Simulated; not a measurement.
A (6,6) WS2 nanotube has 36 atoms in a period of 3.219 Å, a mean diameter of 11.57 Å, and lies 446 meV/atom over the flat sheet relaxed at the same level.

Computed with PBE (plane waves to 420 eV, PAW). Mesh 1×1×10. No spin polarisation, so a magnetic state wasn't tested. Periodic along z alone, in a cell 24.5 Å wide with vacuum around the tube. An idealised model, rolled from the flat sheet. Symmetry and one short period hold its shape; lower forms weren't sought. Values not marked SOC lack spin–orbit coupling.

Which bending rigidity of the sheet does this imply in the thin-plate picture?

A plate bent to radius R stores D/(2R²) an area. The area an atom is π × 11.57 × 3.219/36 = 3.25 Å², so the stored energy is 0.446/3.25 = 0.1372 eV/Å². With R = 5.785 Å, D = 2R² × 0.1372 = 9.2 eV.
